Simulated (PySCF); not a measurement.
PySCF 2.14.0, BP86/def2-svpd, df: B(H)3(CO) (B.[C-]#[O+]), 6 atoms. The geometry is a generated start, not checked to be a minimum at this level.

| Property | Result |
|---|---|
| task | energy |
| method | bp86 |
| basis | def2-svpd |
| two-electron scheme | density fitting |
| mol.max_memory | 3000 MB |
| mf.max_cycle | 100 |
| mf.init_guess | minao (default) |
| mf.DIIS | CDIIS (default) |
| mf.diis_space | 8 (default) |
| mf.conv_tol | 1e-09 (default) |
| mf.grids.level | 3 (default) |
| basis functions | 87 |
| grid points | 71672 |

```xyz
6

B     -0.4924    -0.0352    -0.1482
H     -1.0945    -0.4743     0.7754
H     -0.8639     1.0471    -0.4604
H     -0.4605    -0.7871    -1.0675
O      2.0024     0.1592     0.6119
C      0.9089     0.0903     0.2887
```

One run each on 2 threads, 1 BLAS thread. Values of level_shift (Hartree) tried: 0 (default), 0.1, 0.3, 1.

Question: Predict the course of the Fock builds along this series.

Answer: Fewest Fock builds, within one of each other: 0 (default) with 11, 0.1 with 12. The count rises to 39 at 1. All converge to one solution.

```tsv
level_shift (Hartree)	Fock builds	end
0 (default)	11	same solution
0.1	12	same solution
0.3	16	same solution
1	39	same solution
```
